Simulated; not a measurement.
Consider ZnTe in the zinc blende structure (space group F-43m, No. 216).

```yaml
crystal:
  lattice:
    - [0.00000, 3.05735, 3.05735]
    - [3.05735, 0.00000, 3.05735]
    - [3.05735, 3.05735, 0.00000]
  atoms:
    - { symbol: Te, position: [0.75000, 0.75000, 0.75000] }
    - { symbol: Zn, position: [0.00000, 0.00000, 0.00000] }
```

Cartesian axes are those of the cell as printed.

Method: r2SCAN (PAW, without spin-orbit coupling), earlier PAW set.

For the base:

```
Item                    Value
-------------  --------------
Electron mass  0.11 mₑ (at Γ)
```

Now apply this change: a pure shear with ε_yz = ε_zy = 0.0195, atoms relaxed at fixed cell.

### Question
Predict the largest internal atomic displacement, beyond the uniform strain and with the mean displacement of the two atoms (unweighted by mass) held at zero.

### Answer
The largest internal atomic displacement amounts to 0.019 Å.

### Question
What does the calculation give for the electron mass after the change?

### Answer
The electron mass (principal values) changes from 0.11 mₑ (at Γ) to 0.100, 0.11, 0.12 mₑ (at Γ).

Spin-orbit coupling, missing from the scalar runs, can matter with Te. The levels and masses belong to the bands next to the band gap. The changed cell carries an imposed strain; the base is relaxed. Masses are band curvatures over ±0.01 Å⁻¹ around the edge. One number stands for values within 4 % of each other. No phonon test of stability was made.
